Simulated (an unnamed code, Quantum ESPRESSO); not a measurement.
An unnamed-code input for a self-consistent single point of LaAu (Cmcm, 4 atoms in the cell) (DFT, PBEsol, plane waves, PAW files made with PBE):

Unnamed-code input:
```yaml
# LaAu
crystal:
  lattice:
    - [1.933127, -5.597294, 0.000000]
    - [1.933127, 5.597294, 0.000000]
    - [0.000000, 0.000000, 4.641109]
  atoms:
    - { symbol: La, position: [0.864980, 0.135020, 0.750000] }
    - { symbol: La, position: [0.135020, 0.864980, 0.250000] }
    - { symbol: Au, position: [0.587000, 0.413000, 0.750000] }
    - { symbol: Au, position: [0.413000, 0.587000, 0.250000] }
kpoints:
  mp_grid:
    grid: [6, 6, 5]
hamiltonian:
  xc: pbesol
  pseudopotentials:
    paw: { folder: ./paw }
    kind: paw
scf:
  occupations:
    method: fermi_dirac
    width: 0.0073 Ry
output:
  forces: true
  eigenvalues: true
  stress: true
```

Q: Write the same calculation as an input for Quantum ESPRESSO.

A: This is the input that was run; spellings and numerical settings could be chosen otherwise.

```fortran
&CONTROL
 calculation = 'scf'
 prefix = 'run'
 outdir = './out'
 pseudo_dir = './'
 tprnfor = .true.
 tstress = .true.
/
&SYSTEM
 ibrav = 0
 nat = 4
 ntyp = 2
 ecutwfc = 40
 ecutrho = 320
 occupations = 'smearing'
 smearing = 'fd'
 degauss = 0.0073499
/
&ELECTRONS
 conv_thr = 1.0e-11
 mixing_beta = 0.5
/
ATOMIC_SPECIES
La   138.9055  la_pbesol_v1.uspp.F.UPF
Au   196.9666  au_pbesol_v1.uspp.F.UPF
ATOMIC_POSITIONS {crystal}
La    0.86498000    0.13502000    0.75000000
La    0.13502000    0.86498000    0.25000000
Au    0.58700000    0.41300000    0.75000000
Au    0.41300000    0.58700000    0.25000000
K_POINTS {automatic}
6 6 5  0 0 0
CELL_PARAMETERS {bohr}
   3.65308059   -10.57735270     0.00000000
   3.65308059    10.57735270     0.00000000
   0.00000000     0.00000000     8.77042493
```

Basis settings and potentials, where a program has them, do not carry over. This input uses DFT, PBEsol, plane waves, GBRV 1.5 ultrasoft (PBESOL) pseudopotentials. The width in Ry is rounded to four decimals.

The starting cell comes from a database of computed structures (which also holds hypothetical and non-ambient phases and stackings), without a prior relaxation at this level. Its lattice was rescaled by a random factor within 2.5 % of one. For this run, on top of that: lattice scaled by 0.98.
